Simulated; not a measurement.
Base system: ZnF₂ in the rutile structure (space group P4_2/mnm, No. 136; a = 4.801 Å, c = 3.175 Å). Axes: x, y, z lie along a, b, c of the conventional cell.

Computed with PBE (plane waves to 420 eV, PAW, scalar-relativistic without spin-orbit coupling).

Base values:

| Property | Value |
|---|---|
| Electron mass | 0.41 mₑ along c, 0.45 mₑ across (at Γ) |
| Band gap | 3.52 eV |
| Shortest interatomic distance | 2.067 Å |

It is then changed as follows: biaxial strain −1.20 %, plane normal [001], relaxed out of plane (Cartesian); in-plane vectors clamped, the third vector and the atoms free.

Q: What does the calculation give for the electron mass, band gap, ratio −ε⊥/ε∥ and shortest interatomic distance after the change?

A: The electron mass changes from 0.41 mₑ along c, 0.45 mₑ across (at Γ) to 0.40 mₑ out of plane, 0.44 mₑ in plane (at Γ); the band gap falls by 0.03 eV (3.52 eV → 3.49 eV); the ratio −ε⊥/ε∥ is 0.95; the shortest interatomic distance falls by 0.028 Å, from 2.067 Å to 2.039 Å.

Effective masses come from finite differences of ±0.01 Å⁻¹. Stability against distortions was not tested.

The program is an electronic-structure code.
